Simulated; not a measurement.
Tunnelling through a barrier is set by its complex band structure: the current falls as exp(−2κd) with the smallest κ.

Consider the following.

```xyz
6
Lattice="3.2771 0.0000 0.0000 -1.6386 2.8381 0.0000 0.0000 0.0000 12.7251" Properties=species:S:1:pos:R:3 pbc="T T T"
Mo     1.6386     0.9460     9.5438
Mo     0.0000     1.8921     3.1813
Se     0.0000     1.8921    11.2178
Se     1.6386     0.9460     1.5073
Se     1.6386     0.9460     4.8553
Se     0.0000     1.8921     7.8699
```

The cell was relaxed by PBE-D3(BJ); by r2SCAN it stands under a pressure of 2.7 GPa.

Transport runs along the normal of the first two printed cell vectors, the (001) plane of the conventional cell.

The gap is the functional's own, uncorrected, and κ follows it; spin-orbit coupling is left out. Mid-gap means the computed energy nearest the middle.

Problem. Give the band gap and the smallest decay constant κ at mid-gap that r2SCAN yields.

Solution. Gap 0.89 eV on a 12×12×4 mesh; κ = 0.199 1/Å, at (0.167, 0.167) of the in-plane reciprocal vectors. At the zone centre the slowest state has κ = 0.52 1/Å.
